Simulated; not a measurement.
Consider this model of alpha cristobalite, N on a O site. The frame is taken from a snapshot of dynamics held at 200 K (mean kinetic temperature of the stretch 195 K), run with the CHGNet potential and a short-range wall. The name is that of the starting crystal, which the dynamics can distort; the cell is held at a set size, which can lie a per cent or two off the relaxed lattice, and any defect was built in by hand and is neutral. The stretch lasted under a few ps.

```yaml
crystal:
  lattice:
    - [10.22272, 0.00000, 0.00000]
    - [0.00000, 10.22272, 0.00000]
    - [0.00000, 0.00000, 7.13834]
  atoms:
    - { symbol: Si, position: [0.38923, 0.11822, 0.76057] }
    - { symbol: Si, position: [0.09780, 0.39366, 0.24003] }
    - { symbol: Si, position: [0.35448, 0.35720, 0.49065] }
    - { symbol: Si, position: [0.14040, 0.14780, 0.99460] }
    - { symbol: O, position: [0.29046, 0.13405, 0.92739] }
    - { symbol: O, position: [0.33898, 0.21557, 0.59481] }
    - { symbol: O, position: [0.21735, 0.38128, 0.38577] }
    - { symbol: O, position: [0.38821, 0.46919, 0.64505] }
    - { symbol: O, position: [0.10165, 0.03141, 0.13769] }
    - { symbol: O, position: [0.04245, 0.14608, 0.80487] }
    - { symbol: O, position: [0.12499, 0.29231, 0.07129] }
    - { symbol: O, position: [0.47163, 0.36140, 0.33208] }
    - { symbol: Si, position: [0.38973, 0.61100, 0.74740] }
    - { symbol: Si, position: [0.10916, 0.88930, 0.23319] }
    - { symbol: Si, position: [0.35209, 0.86572, 0.51174] }
    - { symbol: Si, position: [0.14554, 0.63978, 0.99942] }
    - { symbol: O, position: [0.28876, 0.60593, 0.91605] }
    - { symbol: O, position: [0.34066, 0.71729, 0.59313] }
    - { symbol: O, position: [0.22104, 0.89093, 0.39302] }
    - { symbol: O, position: [0.36655, 0.96818, 0.68808] }
    - { symbol: O, position: [0.09746, 0.54333, 0.16551] }
    - { symbol: O, position: [0.04372, 0.63283, 0.82646] }
    - { symbol: O, position: [0.15146, 0.78619, 0.08236] }
    - { symbol: O, position: [0.46930, 0.86128, 0.35857] }
    - { symbol: Si, position: [0.89891, 0.09945, 0.75106] }
    - { symbol: Si, position: [0.61703, 0.38987, 0.24936] }
    - { symbol: Si, position: [0.85289, 0.35196, 0.51185] }
    - { symbol: Si, position: [0.65411, 0.13751, 0.00474] }
    - { symbol: O, position: [0.80310, 0.10116, 0.94059] }
    - { symbol: O, position: [0.83376, 0.20597, 0.59660] }
    - { symbol: O, position: [0.71617, 0.40952, 0.42084] }
    - { symbol: O, position: [0.89419, 0.45397, 0.68204] }
    - { symbol: O, position: [0.60525, 0.03206, 0.15892] }
    - { symbol: N, position: [0.54784, 0.14004, 0.82987] }
    - { symbol: O, position: [0.65850, 0.28739, 0.09022] }
    - { symbol: O, position: [0.96166, 0.36235, 0.34688] }
    - { symbol: Si, position: [0.89712, 0.60476, 0.76046] }
    - { symbol: Si, position: [0.60582, 0.89245, 0.26073] }
    - { symbol: Si, position: [0.86233, 0.85076, 0.49577] }
    - { symbol: Si, position: [0.64229, 0.64558, 0.99761] }
    - { symbol: O, position: [0.78890, 0.61325, 0.92706] }
    - { symbol: O, position: [0.86196, 0.70719, 0.59130] }
    - { symbol: O, position: [0.71971, 0.88426, 0.41144] }
    - { symbol: O, position: [0.90205, 0.95455, 0.66291] }
    - { symbol: O, position: [0.59767, 0.54167, 0.15800] }
    - { symbol: O, position: [0.53678, 0.64015, 0.82422] }
    - { symbol: O, position: [0.63570, 0.79267, 0.09502] }
    - { symbol: O, position: [0.96388, 0.84752, 0.32009] }
```

Calculation: PBE, scalar-relativistic without spin-orbit coupling (plane waves to 420 eV, PAW). Sampling: a 2×2×3 Γ-centred mesh; Fermi-Dirac width 0.02 eV; collinear spin, started from a total moment of 1 μB (at the end a net moment of 1.0 μB).

Question: What static pressure (without the ions' kinetic part) does the frame have on this sampling and cutoff?

Answer: 1.05 GPa

Question: Give the forces on the atoms.

Answer: 
```csv
atom,Fx,Fy,Fz
Si1,0.80,-0.31,-1.33
Si2,0.21,0.11,0.78
Si3,0.86,0.31,-0.31
Si4,-0.62,-0.70,-1.68
O5,-1.17,0.11,1.88
O6,0.67,0.36,-0.31
O7,0.06,0.08,0.37
O8,-0.06,-0.37,-0.06
O9,-0.23,0.90,-0.18
O10,1.44,-0.14,1.11
O11,-0.45,0.87,0.56
O12,-0.53,-0.80,0.42
Si13,0.75,-0.24,-1.09
Si14,-0.97,0.24,1.88
Si15,0.07,-0.60,0.12
Si16,0.15,-0.08,-0.22
O17,-0.78,-0.15,1.39
O18,0.21,0.27,0.34
O19,-0.59,0.58,0.37
O20,0.50,-0.57,-0.84
O21,-0.06,-0.12,-0.18
O22,0.31,0.28,0.27
O23,0.29,-0.90,-1.31
O24,-0.49,0.42,0.54
Si25,-2.03,1.00,-0.09
Si26,-1.70,2.63,-0.26
Si27,-0.08,1.40,0.60
Si28,0.85,0.28,1.00
O29,0.48,-0.14,-0.76
O30,0.60,-0.63,0.33
O31,1.03,-0.87,0.66
O32,-0.22,-0.28,-0.42
O33,-0.07,1.17,0.18
N34,-1.12,-0.02,-1.65
O35,0.29,-0.74,-0.27
O36,0.15,-0.36,-0.29
Si37,-0.97,-0.58,-1.23
Si38,0.15,-0.23,-0.55
Si39,0.24,-0.07,0.19
Si40,-1.05,0.42,0.89
O41,0.34,0.30,-0.08
O42,-0.11,-0.36,0.31
O43,0.82,0.18,1.26
O44,-0.12,-0.38,-0.66
O45,0.52,-1.28,0.04
O46,0.27,0.21,-0.01
O47,0.26,-1.85,-1.51
O48,1.10,0.66,-0.20
```
(forces in eV/Å)
